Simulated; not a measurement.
Consider Mg$_{2}$Si (space group Fm-3m, No. 225; a = 6.3379 Å).

Now apply this change: a negative pressure, −2 GPa.

Levels (PAW): r2SCAN (500 eV, no spin-orbit coupling); HSE06 (420 eV, no SOC).

The geometry is relaxed with r2SCAN.

```
Item              Result
---------------  -------
r2SCAN band gap  0.49 eV
```

**Question.** Predict the band gap from HSE06.

**Answer.** The band gap rises by 0.11 eV (0.49 eV → 0.60 eV).

Single points use the geometry relaxed with r2SCAN. Their cutoffs differ, which shifts pressures a little. HSE06 was sampled on its mesh, a few special points and the semilocal edge points, so its gap is an upper bound. Load acts through the strain it causes; cell and atoms are relaxed under it. Stability against distortions was not tested.
